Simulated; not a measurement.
Start from WTe₂ (space group P4_2/mnm, No. 136; a hypothetical phase, not in the database extracts checked).

WTe₂ has the tetragonal space group P4₂/mnm (No. 136), Pearson symbol tP6. Conventional cell: a = b = 6.596 Å, c = 3.577 Å, α = β = γ = 90.00°. W on 2a sees 6 Te at 2.658–2.687 Å (octahedral). Te on 4g is surrounded by 3 W at 2.658–2.687 Å. (Neighbours: up to the widest gap in distance over summed covalent radii, below 1.35, at either atom; cation-cation and far metal-metal contacts left out.)

Level of theory: PBEsol, without spin-orbit coupling.

One change was made to it. Results:

The lattice parameter a falls by 0.591 Å to 6.005 Å; the c/a ratio grows by 0.145 (0.542 → 0.687).

Task: Which change produced these results?
A) Te → S
B) W → Os
C) Te → Sb

Result: B, W → Os. For comparison, the lattice parameter a in the other runs: Te → S gives 5.831 Å; Te → Sb gives 6.675 Å.

With Sb and W present, leaving out spin-orbit coupling can change the band edges. Whether these cells are dynamically stable was not tested. As relaxed here, OsTe2, WS2 and WSb2 are hypothetical phases, not in the database extracts checked. All final runs are without spin polarisation. OsTe2 changed shape or symmetry markedly on relaxing and may have left the parent's structure type. WTe2 and WS2 have a high density of states at the Fermi level and may be magnetic at this level.
